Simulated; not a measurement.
**BaHCl, pressure series**

The reference is BaHCl (space group P4/nmm, No. 129; a = 4.418 Å, c = 7.267 Å).

Cell and atoms are relaxed at each pressure.

Levels (PAW): PBE (420 eV, no spin-orbit coupling); r2SCAN (500 eV, without spin-orbit coupling).

The base cell above is that of PBE; each level relaxes its own structures.

```tsv
case	band gap, PBE	band gap, r2SCAN
pressure −2 GPa	3.66 eV	3.98 eV
pressure −1 GPa	3.56 eV	(withheld)
pressure 3 GPa	3.19 eV	3.53 eV
pressure 7 GPa	2.87 eV	3.21 eV
pressure 15 GPa	2.35 eV	(withheld)
pressure 30 GPa	1.61 eV	2.00 eV
pressure 50 GPa	0.83 eV	1.25 eV
pressure 75 GPa	zero	(withheld)
pressure 100 GPa	zero	(withheld)
```

What belongs in the blanks?


- pressure −1 GPa, band gap, r2SCAN: 3.88 eV
- pressure 15 GPa, band gap, r2SCAN: 2.72 eV
- pressure 75 GPa, band gap, r2SCAN: 0.48 eV
- pressure 100 GPa, band gap, r2SCAN: zero

The two levels differ by at most about 0.48 eV. Near ties aside, they put the cases in the same order.

The mesh was chosen for an insulator and is coarse for the gapless case. Load acts through the strain it causes; cell and atoms are relaxed under it. Whether these cells are dynamically stable was not tested. Competing high-pressure phases were not computed. The final runs are not spin-polarised. Gaps under 0.05 eV, about the width of the smearing, are given as zero. The zero or small gap of BaHCl under pressure 75 GPa and BaHCl under pressure 100 GPa can change with the level of theory.
